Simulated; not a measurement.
The reference is WS$_{2}$ (space group P6_3/mmc, No. 194; a = 3.115 Å, c = 11.772 Å; layered, stacked along the Cartesian z axis).

It is then changed as follows: cell and atoms relaxed at a pressure of 3 GPa.

Level of theory: PBEsol-D3(BJ) (plane waves to 420 eV, PAW, scalar-relativistic without spin-orbit coupling).

Base, band edges from the VBM (valence, conduction): K -0.66, 1.26; H -0.87, 1.26; M -1.72, 2.30; L -1.83, 2.33; A -0.31, 2.19; Γ 0.00, 2.20 eV.

### Question
Give the band edges at the high-symmetry points of the new zone, measured from its valence-band maximum.

### Answer
| point | valence edge (eV) | conduction edge (eV) |
|---|---|---|
| Γ | 0.00 | 2.09 |
| M | -1.78 | 2.31 |
| K | -0.71 | 1.22 |
| A | -0.29 | 2.12 |
| L | -1.95 | 2.34 |
| H | -0.99 | 1.27 |

The gap is 0.49 eV, indirect, Γ → K–Γ (44 % along).

With W present, leaving out spin-orbit coupling can change the band edges. Load acts through the strain it causes; cell and atoms are relaxed under it. No phonon test of stability was made.

The program is a code for electronic structure.
